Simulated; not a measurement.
Start from FeRh in the CsCl type structure (space group Pm-3m, No. 221; ferromagnetic).

```
CELL_PARAMETERS angstrom
      2.96548     0.00000     0.00000
      0.00000     2.96548     0.00000
      0.00000     0.00000     2.96548
ATOMIC_POSITIONS crystal
  Fe 0.00000 0.00000 0.00000
  Rh 0.50000 0.50000 0.50000
```

Cartesian axes are those of the cell as printed.

All numbers come from an electronic-structure code, PBEsol, PAW, cutoff 420 eV, scalar-relativistic without spin-orbit coupling.

Free-standing slabs (2 atom(s) a layer) normal to [110] with 15 Å of vacuum; in-plane cell held at bulk.

One change was made to it. Results:

The magnetic state stays ferromagnetic; the largest site moment grows by 0.05 μB to 3.21 μB; the shortest interatomic distance shrinks by 8.0 pm to 248.8 pm.

**Question.** Name the change that was made.
A) 6 layers
B) 7 layers
C) 5 layers
D) 1 layer
E) 3 layers

**Answer.** E, 3 layers. For comparison, the shortest interatomic distance in the other runs: 6 layers gives 247.5 pm; 5 layers gives 247.7 pm; 7 layers gives 247.5 pm; 1 layer gives 256.8 pm.

The magnetic state is the one reached from the starting moments; the real material's order can differ, and small cells can't hold many antiferromagnetic ones. No phonon test of stability was made.
